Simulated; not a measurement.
Structures of equal composition on the (000-1) surface of wurtzite AlN (N plane on top): 2x2 In adatom at H3; 2x2 In adatom at T4. The slabs share one bottom face, and each structure is named by its start. These are constructed structures in small cells; real faces may alloy, dewet or reconstruct in larger ones, and not all known structures of the face are among them. Slabs of about 13 Å, Fermi-Dirac smearing of 0.025 eV. Bottom of the slabs: H caps. Relaxed from the named starts with such symmetry as they have, on meshes of like density; energies extrapolated to zero smearing; spin only where a row says so; no spin-orbit coupling, no U. Brackets mark spin-polarised runs, whose order is one that fits the cell. Where a second, spin-polarised start was run, the lower counts.

Calculation: r2SCAN, at the PBE geometry (plane waves to 500 eV, PAW).

Task: Rank these by energy per 1x1 cell (lowest first), as r2SCAN, at the PBE geometry gives it.

Result: 2x2 In adatom at H3 (0.000 eV, no clear gap: 0.07 eV by band count on a 4x4x1 mesh, with levels partly filled by the smearing), 2x2 In adatom at T4 (0.214 eV, no clear gap: likewise 0.07 eV with partly filled levels). The vacuum levels on the two sides of these thin polar slabs differ by 3.9 eV (H3) and 3.5 eV (T4), so the missing gap may come from the field across the slab, with levels of opposite faces meeting, and doesn't show that the face itself is metallic.
